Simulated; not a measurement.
## AlAs: response to strain

The parent structure is AlAs in the zinc blende structure (space group F-43m, No. 216; a = 5.675 Å). Axes: x, y, z lie along the cube axes.

Strains are applied to the cell and any free atomic positions relax; under biaxial strain the out-of-plane vector relaxes too.

All numbers come from PBEsol/PAW, spin-orbit coupling left out.

Notes on the quantities. energy relative to the base: free energy F.

```json
[
 {"change": "base", "energy relative to the base": "0 meV/atom", "gap character": "indirect, Γ → X", "band gap": "1.34 eV", "electron mass": "0.87 mₑ along k, 0.24 mₑ across (at X)"},
 {"change": "biaxial strain −0.51 %, plane normal [001], relaxed out of plane", "energy relative to the base": "+0.4 meV/atom", "gap character": "indirect, Γ → X", "band gap": "1.30 eV", "electron mass": "0.74 mₑ along k, 0.24 mₑ across (at X)"},
 {"change": "biaxial strain +1.75 %, plane normal [110], relaxed out of plane", "energy relative to the base": "[?]", "gap character": "indirect, Γ → T", "band gap": "1.22 eV", "electron mass": "0.86 mₑ along k, 0.24 mₑ across (at T)"},
 {"change": "isotropic strain −5.69 %", "energy relative to the base": "+181 meV/atom", "gap character": "indirect, Γ → X", "band gap": "1.00 eV", "electron mass": "0.70 mₑ along k, 0.21 mₑ across (at X)"},
 {"change": "isotropic strain −3.88 %", "energy relative to the base": "+79 meV/atom", "gap character": "indirect, Γ → X", "band gap": "1.12 eV", "electron mass": "0.73 mₑ along k, 0.22 mₑ across (at X)"},
 {"change": "isotropic strain −2.97 %", "energy relative to the base": "+45 meV/atom", "gap character": "indirect, Γ → X", "band gap": "1.18 eV", "electron mass": "0.75 mₑ along k, 0.22 mₑ across (at X)"},
 {"change": "isotropic strain +1.40 %", "energy relative to the base": "[?]", "gap character": "indirect, Γ → X", "band gap": "1.41 eV", "electron mass": "0.87 mₑ along k, 0.24 mₑ across (at X)"},
 {"change": "uniaxial strain ε_yy = −2.45 %", "energy relative to the base": "+4.7 meV/atom", "gap character": "indirect, Γ → M", "band gap": "1.14 eV", "electron mass": "0.81 mₑ along k, 0.24 mₑ across (at M)"},
 {"change": "uniaxial strain ε_yy = +0.55 %", "energy relative to the base": "+0.2 meV/atom", "gap character": "indirect, Γ → X", "band gap": "1.34 eV", "electron mass": "0.86 mₑ along k, 0.24 mₑ across (at X)"},
 {"change": "tensor shear ε_xz = −2.12 %", "energy relative to the base": "+6.6 meV/atom", "gap character": "indirect, Γ → X", "band gap": "1.06 eV", "electron mass": "–"}
]
```

What belongs in the blanks?


- biaxial strain +1.75 %, plane normal [110], relaxed out of plane, energy relative to the base: +6.4 meV/atom
- isotropic strain +1.40 %, energy relative to the base: +8.7 meV/atom

A biaxial case was relaxed in a doubled cell and then solved in the primitive one. Effective masses come from finite differences of ±0.01 Å⁻¹; those along k carry numerical noise as large as their changes under small strains, so the drop to 0.74 mₑ at −0.51 % is not a strain effect. Along k means along the line from Γ to the band edge. Stability against distortions was not tested. k-point labels follow each cell's own Brillouin zone.
